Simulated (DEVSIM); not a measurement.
System: TiN/AlN/p-GaSb capacitor, at 400 K.

```csv
layer (left to right),material,thickness (nm),Na (cm⁻³)
1,AlN,3.10,-
2,GaSb,4600,1.7e16
```

Metal gate on the left, work function 4.7 eV. Fixed charge at the semiconductor interface 0 cm⁻² (in units of +e); interface traps 4.9e10 cm⁻² eV⁻¹, uniform in energy, neutral level at 0.3 of the gap above the valence band.

This is a model device: material constants are rounded textbook-type values typed into the input, and sizes, dopings and lifetimes were drawn at random. Values at 300 K; Nc and Nv go as T^1.5, mobilities as T to minus their exponent, the gap by Varshni's rule with the affinity fixed.

| parameter | AlN | GaSb |
|---|---|---|
| gap (eV) | 6.1 | 0.726 |
| affinity (eV) | 1.9 | 4.06 |
| permittivity | 8.5 | 15.7 |
| Nc (cm⁻³) | - | 2.1e17 |
| Nv (cm⁻³) | - | 1.8e19 |
| Varshni α (eV/K) | - | 0.00042 |
| Varshni β (K) | - | 140 |

DEVSIM, 1D Poisson equation in equilibrium, Boltzmann statistics, complete ionisation; no quantum confinement or tunnelling. Metal contacts follow the ideal Schottky-Mott rule: no Fermi-level pinning, no interface dipoles.

The substrate doping was swept, all else fixed.

| substrate doping (cm^-3) | flat-band voltage (V) | threshold voltage (band bending 2φF) (V) | minimum of the low-frequency capacitance (μF/cm²) |
|---|---|---|---|
| 8.5e14 | 0.31 | 0.44 | 0.0542 |
| 1.7e15 | 0.29 | 0.46 | 0.0602 |
| 3.4e15 | 0.26 | 0.49 | 0.0703 |
| 8.5e15 | 0.23 | 0.53 | 0.0858 |
| 1.7e16 | 0.21 | 0.56 | 0.106 |
| 3.4e16 | 0.18 | 0.59 | 0.131 |

From the first row to the last the flat-band voltage goes from 0.31 to 0.18. From the first row to the last the threshold voltage (band bending 2φF) goes from 0.44 to 0.59.
